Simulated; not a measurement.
```xyz
28
Lattice="4.3817 0.0000 0.0000 0.0000 6.1948 0.0000 0.0000 0.0000 29.7003" Properties=species:S:1:pos:R:3 pbc="T T T"
Cd     0.0000    -0.0599    -0.0584
Se     2.1908     1.5003    -0.0202
Cd     2.1908     3.0460     2.1712
Se     0.0000     4.5987     2.1518
Cd     0.0000    -0.0537     4.3464
Se     2.1908     1.4954     4.3575
Cd     2.1908     3.0489     6.5435
Se     0.0000     4.5971     6.5435
Cd     0.0000    -0.0537     8.7405
Se     2.1908     1.4954     8.7295
Cd     2.1908     3.0460    10.9158
Se     0.0000     4.5987    10.9352
Cd     0.0000    -0.0599    13.1453
Se     2.1908     1.5003    13.1071
Hg     2.1908     3.1812    15.2394
S      0.0000     4.6393    15.2404
Hg     0.0000     0.1017    17.2805
S      2.1908     1.5580    17.2956
Hg     2.1908     3.2007    19.3455
S      0.0000     4.6621    19.3370
Hg     0.0000     0.0978    21.3936
S      2.1908     1.5624    21.3936
Hg     2.1908     3.2007    23.4417
S      0.0000     4.6621    23.4502
Hg     0.0000     0.1017    25.5068
S      2.1908     1.5580    25.4916
Hg     2.1908     3.1812    27.5479
S      0.0000     4.6393    27.5468
```

Level of theory: PBE (plane waves to 420 eV, PAW). Spin–orbit coupling is left out; with elements this heavy it can move edges by tenths of an eV. Its k-point mesh 7×5×1, Fermi–Dirac width 0.01 eV.

This cell holds two materials in layers. Name them, and give its gap.

A (110) superlattice of 7 layers of CdSe and 7 of HgS (both in the zinc blende type), in-plane lattice that of CdSe; the cell holds Cd7Se7Hg7S7 (CdSe and HgS held in this type, which need not be the stable form).
```
Quantity                                                                                         Result
----------------------------------------------------------------------  -------------------------------
strain of bulk HgS held on this lattice, in plane and along the normal  +3.42 and +3.39 %, then -3.04 %
PBE gap of the superlattice over the mesh and listed points off it                        under 0.05 eV
```
